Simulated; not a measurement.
Worked sum: energy of one form of Si3N4 over another

We look at the energy of one form of Si3N4 over another. The value is E(A) − E(B), in meV per atom.

A: Si3N4 (Fd-3m), 14 atoms in the cell; this is the spinel structure, built by hand and relaxed, which is that of the high-pressure form γ-Si3N4.
```
CELL_PARAMETERS angstrom
      0.00000     3.89466     3.89466
      3.89466     0.00000     3.89466
      3.89466     3.89466     0.00000
ATOMIC_POSITIONS crystal
  Si 0.12500 0.12500 0.12500
  Si 0.12500 0.62500 0.12500
  Si 0.12500 0.12500 0.62500
  Si 0.62500 0.12500 0.12500
  Si 0.75000 0.75000 0.75000
  Si 0.50000 0.50000 0.50000
  N  0.36754 0.36754 0.36754
  N  0.36754 0.89737 0.36754
  N  0.36754 0.36754 0.89737
  N  0.89737 0.36754 0.36754
  N  0.88246 0.88246 0.88246
  N  0.88246 0.35263 0.88246
  N  0.88246 0.88246 0.35263
  N  0.35263 0.88246 0.88246
```

B: Si3N4 (P6₃/m), 14 atoms in the cell.
```
N4Si3
1.0
    0.00000     0.00000     2.92640
    7.66369     0.00000     0.00000
   -3.83185     6.63695     0.00000
Si N
6 8
Direct
  0.75000   0.23109   0.82498
  0.25000   0.76891   0.17502
  0.25000   0.40610   0.23109
  0.75000   0.59390   0.76891
  0.75000   0.17502   0.40610
  0.25000   0.82498   0.59390
  0.75000   0.33333   0.66667
  0.25000   0.66667   0.33333
  0.75000   0.96916   0.67000
  0.25000   0.03084   0.33000
  0.25000   0.29917   0.96916
  0.75000   0.70083   0.03084
  0.75000   0.33000   0.29917
  0.25000   0.67000   0.70083
```

Method: PAW, neutral cells at 0 K with nuclei at rest, on structures from PBE. The program runs with its default PAW set. Other levels take these structures. The lattices are those relaxed with PBE, so at other levels the solids can be strained, which adds to the spread. Neither level includes a dispersion term. No phonons were computed, so the higher form may be unstable once its symmetry is let go.

Total energies of the cells in eV, at zero smearing width. They compare only within one column; the weights balance every element.

```csv
cell,atoms,weight,PBE,RPBE
A: Si3N4 (Fd-3m),14,+1,-6899.80089,-6929.48058
B: Si3N4 (P6₃/m),14,−1,-6901.80971,-6931.86514
```

PBE: (-6899.80089) − (-6901.80971) = 2.009 eV; dividing by 14 atoms gives 143 meV/atom.

RPBE: (-6929.48058) − (-6931.86514) = 2.385 eV; dividing by 14 atoms gives 170 meV/atom.

What follows from the PBE value: Against the thermal energy at 300 K, k_BT = 25.9 meV, the difference of 143.5 meV per atom is 5.5 k_BT. To turn the order at 1000 K, where k_BT = 86.2 meV, the higher one would need 1.7 k_B per atom more entropy.
